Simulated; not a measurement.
A structure of Y 2H with hex-E stacking, 11 layers off equilibrium:

```xyz
11
Lattice="3.6566 0.0000 0.0000 -1.8283 3.1667 0.0000 0.0000 0.0000 31.2319" Properties=species:S:1:pos:R:3 pbc="T T T"
Y      0.0000     0.0000     0.0000
Y      0.0000     2.1111     2.8393
Y      0.0000     0.0000     5.6785
Y      0.0000     2.1111     8.5178
Y      0.0000     0.0000    11.3570
Y      0.0000     2.1111    14.1963
Y      0.0000     0.0000    17.0356
Y      0.0000     2.1111    19.8748
Y      0.0000     0.0000    22.7141
Y      0.0000     2.1111    25.5533
Y      0.0000     4.2222    28.3926
```

The numbers are results of PBE (plane waves to 420 eV, PAW), not measurements. Scalar-relativistic, without spin–orbit coupling. Its k-point mesh 21×21×2, Fermi–Dirac width 0.05 eV.

What forces act on the atoms (eV/Å, in the order given), and what is the pressure?


```csv
atom,Fx,Fy,Fz
Y1,0.000,0.000,0.050
Y2,0.000,0.000,0.059
Y3,0.000,0.000,-0.009
Y4,0.000,0.000,0.007
Y5,0.000,0.000,0.004
Y6,0.000,0.000,-0.004
Y7,0.000,0.000,-0.007
Y8,0.000,0.000,0.009
Y9,0.000,0.000,-0.059
Y10,0.000,0.000,-0.050
Y11,0.000,0.000,0.000
```

Pressure: -0.17 GPa.
